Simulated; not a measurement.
A working input for CaCl₂ (P4_2/mnm, 6 atoms in the cell) (DFT, LDA (PW92), plane waves, default PAW files made with PBE):

Input:
```yaml
# CaCl2
crystal:
  lattice:
    - [6.55314800, 0.00000000, 0.00000000]
    - [0.00000000, 6.55314800, 0.00000000]
    - [0.00000000, 0.00000000, 4.22026000]
  atoms:
    - { symbol: Ca, position: [0.00000000, 0.00000000, 0.00000000] }
    - { symbol: Ca, position: [0.50000000, 0.50000000, 0.50000000] }
    - { symbol: Cl, position: [0.30496000, 0.30496000, 0.00000000] }
    - { symbol: Cl, position: [0.80496000, 0.19504000, 0.50000000] }
    - { symbol: Cl, position: [0.19504000, 0.80496000, 0.50000000] }
    - { symbol: Cl, position: [0.69504000, 0.69504000, 0.00000000] }
basis:
  ecutwfc: 420.0 eV
kpoints:
  mp_grid:
    grid: [5, 5, 8]
    shift: [0.5, 0.5, 0.5]
hamiltonian:
  xc: lda
  pseudopotentials:
    kind: paw
scf:
  occupations:
    method: gaussian
    width: 0.1 eV
output:
  forces: true
  eigenvalues: true
  stress: true
```

The run converged in 6 iterations: free energy E − TS (on the zero of these files) -7735.6804 eV; top of the valence band (on the code's own zero) 0.90 eV; gap on the k-point mesh 5.17 eV; pressure -4.08 GPa; largest force (vector length) 0.069 eV/Å. Each of these slips is then made, one at a time:

(1)
```diff
+  convergence:
+    dr2_threshold: 1.0e+00 eV
```

(2)
```diff
-    shift: [0.5, 0.5, 0.5]
+    shift: [1, 1, 1]
```

How does each altered input end?


(1) A convergence threshold that is too loose. The run converged in 6 iterations, and against the sound input the free energy hardly moves (within 1 meV/atom), the pressure stays at -4.08 GPa, the largest force stays at 0.069 eV/Å and the gap on the mesh stays at 5.173 eV. The full log also holds (shortened here): “iter 2 did not close the SCF: its close was put off for the readings that it lacked (scf_convergence_deferred on its scf_iter line)” and “iter 3 did not close the SCF: its close was put off for the readings that it lacked (scf_convergence_deferred on its scf_iter line)”.

(2) A mesh shift typed as a flag of 1. The program stopped before any SCF iteration.
```
Error: invalid value for `kpoints.mp_grid.shift`: each number counts steps of the mesh from Γ, half a step is 0.5 and a whole step moves no point: type 0.5 for a flag of 1, and leave whole steps out of any other number: each must be finite and in (-1, 1); got [1, 1, 1]
```

The starting cell was generated: these elements placed on a structure prototype, without a prior relaxation; it need not be a known phase or ordering of this composition. Its lattice was rescaled by a random factor within 2.5 % of one. In the base run, with a pressure of about -4 GPa the cell is away from its equilibrium volume at this level. The program's pressure includes its estimate of the finite-basis (Pulay) stress. The shifted mesh does not hold Γ, so a gap read on it misses any band edge there.

Left out of this page: 3 runs of the series outside the window shown, repeating another row's setting, or not comparable.
